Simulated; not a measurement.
Here is the system:

```
GaAs
1.0
    4.02902     0.00000     0.00000
    2.01451     3.48923     0.00000
    2.01451    -1.16308     3.32849
Ga As
1 1
Direct
  0.99898   0.00051   0.00153
  0.50102   0.24949   0.74847
```

No spin polarisation.

Method: Kohn–Sham DFT with the PBE functional, run with PAW and 420 eV plane waves, no spin-orbit coupling. Settings: 10×10×10 k-points, 0.05 eV Fermi–Dirac smearing.

**Question.** Predict the in-plane stress, gap character and band gap.

**Answer.** 
- Mean in-plane stress (compression positive) = +1.2 GPa
- Gap character = direct at Γ
- Band gap = 0.23 eV

The cells carry an imposed strain or load. No phonon test of stability was made. The cell was made from GaAs in the zinc blende structure (space group F-43m, No. 216) by this change: biaxial strain −0.83 %, plane normal [111], relaxed out of plane. A zero or small gap of GaAs can be the functional's error rather than a property of the material.
